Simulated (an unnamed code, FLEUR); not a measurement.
An unnamed-code input for a self-consistent single point of Na₂Cl (P4/mmm, 6 atoms in the cell) (DFT, PBEsol, plane waves, PAW files made with PBE):

Unnamed-code input:
```yaml
crystal:
  lattice:
    - [3.567469, 0.000000, 0.000000]
    - [0.000000, 3.567469, 0.000000]
    - [0.000000, 0.000000, 12.632866]
  atoms:
    - { symbol: Na, position: [0.000000, 0.000000, 0.226900] }
    - { symbol: Na, position: [0.000000, 0.000000, 0.773100] }
    - { symbol: Na, position: [0.000000, 0.000000, 0.500000] }
    - { symbol: Na, position: [0.500000, 0.500000, 0.000000] }
    - { symbol: Cl, position: [0.500000, 0.500000, 0.359180] }
    - { symbol: Cl, position: [0.500000, 0.500000, 0.640820] }
basis:
  ecutwfc: 30.9 Ry
kpoints:
  mp_grid: { grid: [8, 8, 2] }
hamiltonian:
  xc: pbesol
  pseudopotentials: { paw: { folder: ./paw }, kind: paw }
scf:
  occupations: { method: fermi_dirac, width: 0.01 Ry }
output:
  forces: true
  eigenvalues: true
  stress: true
```

Question: Translate this input to FLEUR.

Answer: This is the input that was run; spellings and numerical settings could be chosen otherwise.

Input of the input generator:

```
scf Na2Cl
&input film=f /
6.7415393681 0.0000000000 0.0000000000
0.0000000000 6.7415393681 0.0000000000
0.0000000000 0.0000000000 23.8726569091
1.0
1.0 1.0 1.0

6
11 0.0000000000 0.0000000000 0.2269000000
11 0.0000000000 0.0000000000 0.7731000000
11 0.0000000000 0.0000000000 0.5000000000
11 0.5000000000 0.5000000000 0.0000000000
17 0.5000000000 0.5000000000 0.3591800000
17 0.5000000000 0.5000000000 0.6408200000

&comp jspins=1 /
&exco xctyp='PBEs' /
&kpt div1=8 div2=8 div3=2 gamma=t /
&end /
```

```xml
<?xml version="1.0" encoding="UTF-8" standalone="no"?>
<fleurInput fleurInputVersion="0.39">
   <comment>
      scf Na2Cl                                                                                           
   </comment>
   <calculationSetup>
      <cutoffs Kmax="3.8" Gmax="15.2" GmaxXC="15.2" numbands="0"/>
      <scfLoop itmax="100" minDistance="0.00001" maxIterBroyd="99" imix="Anderson" alpha="0.05" precondParam="0.0" spinf="2.0"/>
      <coreElectrons ctail="T" frcor="F" kcrel="0" coretail_lmax="0"/>
      <xcFunctional name="PBEs" relativisticCorrections="F"/>
      <magnetism jspins="1"/>
      <soc l_soc="F" theta="0.0" phi="0.0" spav="F"/>
      <expertModes spex="0" secvar="F"/>
      <geometryOptimization l_f="T" forcealpha="1.0" forcemix="BFGS" epsdisp="0.00001" epsforce="0.00001"/>
      <ldaU l_linMix="F" mixParam="0.05" spinf="1.0"/>
   </calculationSetup>
   <cell>
      <bzIntegration valenceElectrons="50.0" mode="hist" fermiSmearingEnergy="0.00499791">
         <kPointListSelection listName="default-1"/>
         <!-- k-points included here -->
         <xi:include xmlns:xi="http://www.w3.org/2001/XInclude" href="kpts.xml"> </xi:include>
      </bzIntegration>
      <!-- symmetry operations included here -->
      <xi:include xmlns:xi="http://www.w3.org/2001/XInclude" href="sym.xml"> </xi:include>
      <bulkLattice scale="1.0">
         <bravaisMatrix>
            <row-1>    6.7415393680999998     0.0000000000000000     0.0000000000000000</row-1>
            <row-2>    0.0000000000000000     6.7415393680999998     0.0000000000000000</row-2>
            <row-3>    0.0000000000000000     0.0000000000000000    23.8726569091000016</row-3>
         </bravaisMatrix>
      </bulkLattice>
   </cell>
   <atomSpecies>
      <species name="Sodium (Na)" element="Na" atomicNumber="11">
         <mtSphere radius="2.62" gridPoints="923" logIncrement="0.012"/>
         <atomicCutoffs lmax="10" lnonsphr="8"/>
         <electronConfig flipSpins="F">
            <coreConfig>(1s1/2)</coreConfig>
            <valenceConfig>(2s1/2) (2p1/2) (2p3/2) (3s1/2)</valenceConfig>
            <stateOccupation state="(3s1/2)" spinUp="0.5" spinDown="0.5"/>
         </electronConfig>
         <energyParameters s="3" p="3" d="3" f="4"/>
         <lo type="SCLO" l="0" n="2" eDeriv="0"/>
         <lo type="SCLO" l="1" n="2" eDeriv="0"/>
      </species>
      <species name="Chlorine (Cl)" element="Cl" atomicNumber="17">
         <mtSphere radius="2.62" gridPoints="923" logIncrement="0.013"/>
         <atomicCutoffs lmax="10" lnonsphr="8"/>
         <electronConfig flipSpins="F">
            <coreConfig>(1s1/2) (2s1/2) (2p1/2) (2p3/2)</coreConfig>
            <valenceConfig>(3s1/2) (3p1/2) (3p3/2)</valenceConfig>
            <stateOccupation state="(3p1/2)" spinUp="0.8333333333333" spinDown="0.8333333333333"/>
            <stateOccupation state="(3p3/2)" spinUp="1.6666666666667" spinDown="1.6666666666667"/>
         </electronConfig>
         <energyParameters s="3" p="3" d="3" f="4"/>
      </species>
   </atomSpecies>
   <atomGroups>
      <atomGroup species="Sodium (Na)">
         <relPos label="                   1">.0000000000 .0000000000 .2269000000</relPos>
         <relPos label="                   2">.0000000000 .0000000000 -.2269000000</relPos>
         <force calculate="T" relaxXYZ="TTT"/>
      </atomGroup>
      <atomGroup species="Sodium (Na)">
         <relPos label="                   3">.0000000000 .0000000000 1.000/2.000</relPos>
         <force calculate="T" relaxXYZ="TTT"/>
      </atomGroup>
      <atomGroup species="Sodium (Na)">
         <relPos label="                   4">1.000/2.000 1.000/2.000 .0000000000</relPos>
         <force calculate="T" relaxXYZ="TTT"/>
      </atomGroup>
      <atomGroup species="Chlorine (Cl)">
         <relPos label="                   5">1.000/2.000 1.000/2.000 .3591800000</relPos>
         <relPos label="                   6">1.000/2.000 1.000/2.000 -.3591800000</relPos>
         <force calculate="T" relaxXYZ="TTT"/>
      </atomGroup>
   </atomGroups>
   <output dos="F" band="F" slice="F">
      <checks vchk="F" cdinf="F"/>
      <bandDOS minEnergy="-.5*Htr" maxEnergy="0.5*Htr" sigma="0.015" storeEVData="T"/>
      <vacuumDOS vacdos="F" integ="F" star="F" nstars="0" locx1="0.0" locy1="0.0" locx2="0.0" locy2="0.0" nstm="0" tworkf="0.0"/>
      <unfoldingBand unfoldBand="F" supercellX="1" supercellY="1" supercellZ="1"/>
      <plotting iplot="0" polar="F">
         <plot TwoD="T" vec1="  1.0  0.0  0.0" vec2="  0.0  1.0  0.0" vec3="  0.0  0.0  1.0" zero="  0.0  0.0  0.0" file="plot"/>
      </plotting>
      <chargeDensitySlicing numkpt="0" minEigenval="0.0" maxEigenval="0.0" nnne="0" pallst="F"/>
      <specialOutput eonly="F"/>
      <magneticCircularDichroism mcd="F" energyLo="-10.0" energyUp="0.0"/>
   </output>
  <!-- We include the file relax.xml here to enable relaxations (see documentation) -->
  <xi:include xmlns:xi="http://www.w3.org/2001/XInclude" href="relax.xml"> <xi:fallback/> </xi:include>
</fleurInput>
```

Basis settings and potentials, where a program has them, do not carry over. This input uses DFT, PBEsol, all-electron FLAPW (FLEUR), scalar-relativistic valence. The width in Ry is rounded to four decimals.

The starting cell comes from a database of computed structures (which also holds hypothetical and non-ambient phases and stackings), without a prior relaxation at this level. Its lattice was rescaled by a random factor within 2.5 % of one.
